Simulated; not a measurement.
A junction of BaS and NaI (rock salt type) with the (001) plane, the lattice of BaS, plain interfaces has a valence offset of -0.21 eV and a conduction offset of +1.29 eV (NaI less BaS; cell of 6/6 layers).

Plane-wave PAW runs of the program at 420 eV without spin–orbit coupling: superlattices relaxed at PBE give the line-up of the potential, and HSE06 the edges of the strained bulks, on coarser meshes and at the points of PBE's edges. Conduction edges are the lowest valleys, and lattices are PBE's, which mostly lie over measured ones. Materials are held in the type named, stable or not, and perovskites are cubic and untilted by symmetry.

The pair is picked from cases where an offset moves by 0.05 eV or more; larger jumps than 0.2 eV per 1 % of strain, or 0.6 eV, are left out as doubtful line-ups.

Q: How do they change on going to the lattice of NaI, all else kept?

A: The valence offset moves by -0.10 eV to -0.31 eV, and the conduction offset moves by -0.13 eV to +1.16 eV.
